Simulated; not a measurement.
MgO (R-3m), r2SCAN, rigid bands: Condition of this run: uniaxial stress along [111] of -2 GPa (compression positive) (the target of the relaxation). band gap 5.62 eV, N_c = 5.85e18 cm⁻³ and N_v = 2.05e20 cm⁻³ at 300 K, conductivity masses of 0.373 mₑ (electrons) and 2.20 mₑ (holes). Take k_BT = 0.02585 eV.

A film of it is 5 nm thick. Estimate the confinement energies in an infinite well.

ħ²π²/(2m t²) = 0.376 eV·nm²/(m/mₑ × t²) gives 40.3 meV for electrons and 6.84 meV for holes, so the gap would widen to about 5.67 eV. Finite barriers and nonparabolic bands lower this, and with several valleys or bands the heaviest mass along the normal sets the lowest level, not this average.

Find the intrinsic carrier density and the intrinsic Fermi level.

n_i = √(N_c N_v) exp(−E_g/2k_BT) = 3.46e19 × exp(−108.70) = 2.14e-28 cm⁻³. The level lies (k_BT/2) ln(N_v/N_c) = 46 meV from mid-gap (positive towards the conduction band). Each 0.1 eV added to the gap lowers n_i by a factor of 6.9.

What thermal injection velocity √(2k_BT/πm) limits a ballistic channel?

8.81e6 cm/s for electrons and 3.63e6 cm/s for holes, a ratio of √(m_h/m_e) = 2.43, for dilute carriers.

Rigid, parabolic bands with the computed gap; masses take one relaxation time for all states. Spin-orbit coupling is left out.
